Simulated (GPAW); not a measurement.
Input and output of a self-consistent single point for PbF₂ (P1, 3 atoms in the cell) (GPAW).

Level of theory: PBE, GPAW PAW datasets PBE (gpaw-data 1.0.1) (plane waves; GPAW 25.7.0).

The change in words: atoms moved at random. Reference geometry:
```xyz
3
Lattice="0.0000 2.9700 2.9700 2.9700 0.0000 2.9700 2.9700 2.9700 0.0000" Properties=species:S:1:pos:R:3 pbc="T T T"
Pb     0.0000     0.0000     0.0000
F      1.4850     1.4850     1.4850
F      4.4550     4.4550     4.4550
```

Reference input (self-consistent single point, DFT PBE, plane waves, GPAW PAW datasets PBE (gpaw-data 1.0.1)): mode = pw; ecut = 950 eV; xc = PBE; kpts = 7 7 7; mesh shift (steps) = 0 0 0; occupations.name = fermi-dirac; occupations.width = 0.02 eV; nbands = -4; convergence.density = 1e-05 e/electron; convergence.bands = -2; symmetry.symmorphic = false; symmetry.tolerance = 0.0005. This run's input differs from it in these lines:

```diff
@@ -8,5 +8,5 @@
                     [2.970000, 2.970000, 0.000000]],
-              scaled_positions=[[0.000000, 0.000000, 0.000000],
-                                [0.250000, 0.250000, 0.250000],
-                                [0.750000, 0.750000, 0.750000]],
+              scaled_positions=[[0.010192, -0.011115, 0.007182],
+                                [0.235417, 0.253540, 0.252600],
+                                [0.754391, 0.757575, 0.740219]],
               pbc=True)
```

Log, with long lists cut:

```
     iter     time        total  log10-change:
                         energy   eigst   dens
iter:   1 --:--:--   -16.237663   +0.13
iter:   2 --:--:--   -15.777419   -0.63  -1.14
iter:   3 --:--:--   -14.614808   -0.20  -1.18
iter:   4 --:--:--   -14.838417   -0.17  -1.44
iter:   5 --:--:--   -14.557184   -1.10  -1.56
iter:   6 --:--:--   -14.577761   -2.48  -1.88
iter:   7 --:--:--   -14.644451   -1.71  -2.13
iter:   8 --:--:--   -14.561181   -1.37  -1.84
iter:   9 --:--:--   -14.561948   -2.72  -3.22
iter:  10 --:--:--   -14.562393c  -3.44  -3.45
iter:  11 --:--:--   -14.561945c  -4.15  -3.10
iter:  12 --:--:--   -14.561894c  -3.91  -3.42
iter:  13 --:--:--   -14.561862c  -5.21  -3.45
iter:  14 --:--:--   -14.561892c  -4.68  -3.72
iter:  15 --:--:--   -14.561872c  -4.70  -3.69
iter:  16 --:--:--   -14.561868c  -6.20  -4.08
iter:  17 --:--:--   -14.561868c  -7.72c -4.59
iter:  18 --:--:--   -14.561868c  -6.76  -4.66
iter:  19 --:--:--   -14.561868c  -7.10  -4.91
iter:  20 --:--:--   -14.561868c  -8.63c -4.86
iter:  21 --:--:--   -14.561868c  -8.38c -4.87
iter:  22 --:--:--   -14.561868c  -8.33c -4.94
iter:  23 --:--:--   -14.561868c  -8.97c -5.02c
Converged after 23 iterations.

Dipole moment: (0.337469, -1.487890, 0.071744) |e|*Ang

Energy contributions relative to reference atoms: (reference = -572702.624935)

Kinetic:        +27.982262
Potential:      -27.973479
External:        +0.000000
XC:             -14.465403
Entropy (-ST):   -0.000000
Local:           -0.105248
SIC:             +0.000000
--------------------------
Free energy:    -14.561868
Extrapolated:   -14.561868

Showing only first 2 kpts
 Kpt  Band  Eigenvalues  Occupancy
  0    12      0.49280    2.00000
  0    13      0.54913    2.00000
  0    14      9.07711    0.00000
  0    15      9.21751    0.00000

  1    12      0.50144    2.00000
  1    13      0.99843    2.00000
  1    14      8.61217    0.00000
  1    15      9.23843    0.00000

Fermi level: 3.92934

Gap: 4.364 eV
Transition (v -> c):
   [... lines left out ...]
Direct gap: 4.601 eV
Transition at: (s=0, k=24, n=13, [0.00, 0.43, 0.43])
Energy (eV): -14.561868

Forces in eV/Ang:
  0 Pb    0.00777   -0.10023    0.01207
  1 F    -0.05512    0.08920    0.13567
  2 F     0.04703    0.01259   -0.14779

Stress tensor:
    -0.007166    -0.003276    -0.000965
    -0.003276    -0.007457     0.001272
    -0.000965     0.001272    -0.007357
Stress (GPa, Voigt): [-1.1482 -1.1947 -1.1786  0.2037 -0.1546 -0.5249]
```

The run converged in 23 iterations. GPAW prints stress with tension positive. Against the reference run the free energy goes up by 3.3 meV/atom, the largest force goes from 0.000 to 0.171 eV/Å and the gap on the mesh goes from 4.396 to 4.364 eV.

At such cutoffs GPAW's stress carries a finite-basis (Pulay) error, which enters relaxed cells too; its log prints stress with tension positive.

The starting cell has typed, rounded lattice constants, without a prior relaxation at this level. For this run, on top of that: atoms moved at random. Spin-orbit coupling is off.

Cost on one core of a shared machine: roughly 2 min.
